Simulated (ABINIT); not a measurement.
# ABINIT run on Ge2Sb2Te5 (P-3m1, 9 atoms in the cell): self-consistent single point

Computed with LDA (PW92), norm-conserving pseudopotentials (PseudoDojo nc-sr-04 LDA standard) (plane waves; ABINIT 10.0.3).

Input:

```
# Ge2Sb2Te5, PseudoDojo nc-sr-04 LDA standard
pp_dirpath "./"
pseudos "Ge.upf, Sb.upf, Te.upf"
acell 3*1.0 Angstrom
rprim
         4.1833717543    0.0000000570    0.0000000000
        -2.0916859265    3.6229061842    0.0000000000
         0.0000000000    0.0000000000   17.6553270000
natom 9
ntypat 3
znucl 32 51 52
typat 1 1 2 2 3 3 3 3 3
xred
         0.0000000000    0.0000000000    0.3322500000
         0.0000000000    0.0000000000    0.6677500000
         0.3333333333    0.6666666667    0.1126600000
         0.6666666667    0.3333333333    0.8873400000
         0.0000000000    0.0000000000    0.0000000000
         0.3333333333    0.6666666667    0.7901100000
         0.6666666667    0.3333333333    0.2098900000
         0.3333333333    0.6666666667    0.4110400000
         0.6666666667    0.3333333333    0.5889600000
ecut 1143 eV
occopt 7
tsmear 0.00183747
nband 85
kptopt 1
ngkpt 5 5 1
nshiftk 1
shiftk 0 0 0
nstep 50
tolvrs 1.0e-12
prtwf 0
prtden 0
prtvol 1
enunit 1
```

Output (repeated stretches shortened):

```
 Symmetries : space group P-3 m 1 (#164); Bravais hP (primitive hexag.)

 -outvars: echo values of preprocessed input variables --------
            acell      1.8897261329E+00  1.8897261329E+00  1.8897261329E+00 Bohr
             ecut      4.20044789E+01 Hartree
           enunit           1
              ixc       -1012
         kptrlatt        5    0    0      0    5    0      0    0    1
          kptrlen      3.33637328E+01
            natom           9
            nband          85
            ngfft          48      48     200
             nkpt           5
            nstep          50
             nsym          12
           ntypat           3
           occopt           7
            rprim      4.1833717543E+00  5.7000000000E-08  0.0000000000E+00
                      -2.0916859265E+00  3.6229061842E+00  0.0000000000E+00
                       0.0000000000E+00  0.0000000000E+00  1.7655327000E+01
          spgroup         164
           tolvrs      1.00000000E-12
           tsmear      1.83747000E-03 Hartree
            typat      1  1  2  2  3  3  3  3  3
             xred      0.0000000000E+00  0.0000000000E+00  3.3225000000E-01
                       0.0000000000E+00  0.0000000000E+00  6.6775000000E-01
                       3.3333333333E-01  6.6666666667E-01  1.1266000000E-01
                       6.6666666667E-01  3.3333333333E-01  8.8734000000E-01
                       0.0000000000E+00  0.0000000000E+00 -1.1102230246E-16
                       3.3333333333E-01  6.6666666667E-01  7.9011000000E-01
                       6.6666666667E-01  3.3333333333E-01  2.0989000000E-01
                       3.3333333333E-01  6.6666666667E-01  4.1104000000E-01
                       6.6666666667E-01  3.3333333333E-01  5.8896000000E-01
            znucl       32.00000   51.00000   52.00000

== DATASET  1 ==================================================================

 Real(R)+Recip(G) space primitive vectors, cartesian coordinates (Bohr,Bohr^-1):
 R(1)=  7.9054269  0.0000001  0.0000000  G(1)=  0.1264954  0.0730321  0.0000000
 R(2)= -3.9527136  6.8463005  0.0000000  G(2)= -0.0000000  0.1460643  0.0000000
 R(3)=  0.0000000  0.0000000 33.3637328  G(3)=  0.0000000  0.0000000  0.0299727
 Unit cell volume ucvol=  1.8057429E+03 bohr^3
 Angles (23,13,12)=  9.00000000E+01  9.00000000E+01  1.20000000E+02 degrees

 getcut: wavevector=  0.0000  0.0000  0.0000  ngfft=  48  48 200
         ecut(hartree)=     42.004   => boxcut(ratio)=   2.05467

12 -1012 2 -1 1524                            pspcod,pspxc,lmax,lloc,mmax
     nproj     2     2     2     0

12 -1012 2 -1 1418                            pspcod,pspxc,lmax,lloc,mmax
     nproj     2     2     2     0

12 -1012 3 -1 1278                            pspcod,pspxc,lmax,lloc,mmax
     nproj     3     2     2     2

   4.05609839E+04                                ecore*ucvol(ha*bohr**3)

_setup2: Arith. and geom. avg. npw (full set) are   23476.120   23476.086

--- !BeginCycle
solver: {iscf: 7, nstep: 50, nline: 4, wfoptalg: 0, }
tolerances: {tolvrs: 1.00E-12, }
...

     iter   Etot(hartree)      deltaE(h)  residm     vres2
 ETOT  1  -872.86963939895    -8.729E+02 9.363E-01 6.812E+03
 ETOT  2  -881.57921513383    -8.710E+00 8.686E-02 1.889E+04
 ETOT  3  -882.46174890274    -8.825E-01 1.143E-02 1.447E+04
 ETOT  4  -882.56405771201    -1.023E-01 3.870E-03 7.288E+03
 ETOT  5  -882.70258566632    -1.385E-01 8.948E-03 3.869E+02
 ETOT  6  -882.70747570013    -4.890E-03 3.803E-03 2.864E+01
   [... 9 lines left out ...]
 ETOT 16  -882.70779595649    -9.811E-11 3.095E-05 7.817E-10
 ETOT 17  -882.70779595646     3.683E-11 1.714E-05 3.154E-11
 ETOT 18  -882.70779595650    -3.877E-11 1.961E-05 4.983E-11
 ETOT 19  -882.70779595652    -2.001E-11 1.034E-05 4.774E-12
 ETOT 20  -882.70779595642     9.231E-11 1.430E-05 1.328E-13

 At SCF step   20       vres2   =  1.33E-13 < tolvrs=  1.00E-12 =>converged.

 Cartesian components of stress tensor (hartree/bohr^3)
  sigma(1 1)=  2.69514189E-05  sigma(3 2)=  0.00000000E+00
  sigma(2 2)=  2.69514189E-05  sigma(3 1)=  0.00000000E+00
  sigma(3 3)=  5.52501079E-05  sigma(2 1)= -4.62742309E-14

 ----iterations are completed or convergence reached----

 reduced coordinates (array xred) for    9 atoms
       0.000000000000      0.000000000000      0.332250000000
       0.000000000000      0.000000000000      0.667750000000
       0.333333333333      0.666666666667      0.112660000000
       0.666666666667      0.333333333333      0.887340000000
       0.000000000000      0.000000000000     -0.000000000000
       0.333333333333      0.666666666667      0.790110000000
       0.666666666667      0.333333333333      0.209890000000
       0.333333333333      0.666666666667      0.411040000000
       0.666666666667      0.333333333333      0.588960000000
 cartesian forces (eV/Angstrom) at end:
    1     -0.00000000000000    -0.00000000000000    -0.01998789753433
    2      0.00000000000000     0.00000000000000     0.01998789753433
    3     -0.00000000000000     0.00000000000000     0.01727882170840
    4      0.00000000000000    -0.00000000000000    -0.01727882170840
    5      0.00000000000000     0.00000000000000    -0.00000000000000
    6     -0.00000000000000    -0.00000000000000    -0.14468423623006
    7      0.00000000000000     0.00000000000000     0.14468423623006
    8      0.00000000000000     0.00000000000000     0.02126432652131
    9      0.00000000000000    -0.00000000000000    -0.02126432652131
 frms,max,avg= 4.0445458E-02 1.4468424E-01   0.000E+00  0.000E+00  0.000E+00 e/A
 length scales=  1.889726132886  1.889726132886  1.889726132886 bohr
              =  1.000000000000  1.000000000000  1.000000000000 angstroms
 Fermi (or HOMO) energy (eV) =   5.31898   Average Vxc (eV)= -10.32230
 Eigenvalues (   eV  ) for nkpt=   5  k points:
 kpt#   1, nband= 85, wtk=  0.04000, kpt=  0.0000  0.0000  0.0000 (reduced coord)
 -32.05678  -32.05678  -32.05677  -32.05677  -32.05286  -32.05286  -32.05286  -32.05286
 -32.05146  -32.05146  -31.82933  -31.81783  -31.81783  -31.77782  -31.77782  -31.56633
 -31.56633  -31.56621  -31.56621  -31.53797  -31.53797  -31.53643  -31.53643  -31.52748
   [... 8 lines left out ...]
 prteigrs : prtvol=0 or 1, do not print more k-points.

--- !EnergyTerms
comment             : Components of total free energy in Hartree
kinetic             :  5.23960906786680E+02
hartree             :  2.36029892688752E+02
xc                  : -2.08519786219545E+02
Ewald energy        : -5.00685221640330E+02
psp_core            :  2.24622138431797E+01
local_psp           : -6.80828086551493E+02
non_local_psp       : -2.75127712547717E+02
internal            : -8.82707793640473E+02
'-kT*entropy'       : -2.31595042528221E-06
total_energy        : -8.82707795956424E+02
total_energy_eV     : -2.40197006719848E+04
band_energy         : -9.16777110245705E+01
...

-Cartesian components of stress tensor (GPa)         [Pressure= -1.0705E+00 GPa]
- sigma(1 1)=  7.92937988E-01  sigma(3 2)=  0.00000000E+00
- sigma(2 2)=  7.92937987E-01  sigma(3 1)=  0.00000000E+00
- sigma(3 3)=  1.62551402E+00  sigma(2 1)= -1.36143465E-09

 Calculation completed.
```

The run converged in 20 iterations.

The starting cell comes from a database of computed structures (which also holds hypothetical and non-ambient phases and stackings), without a prior relaxation at this level. Its lattice was rescaled by a random factor within 2.5 % of one.

Cost on one core of a shared machine: roughly 20 min.
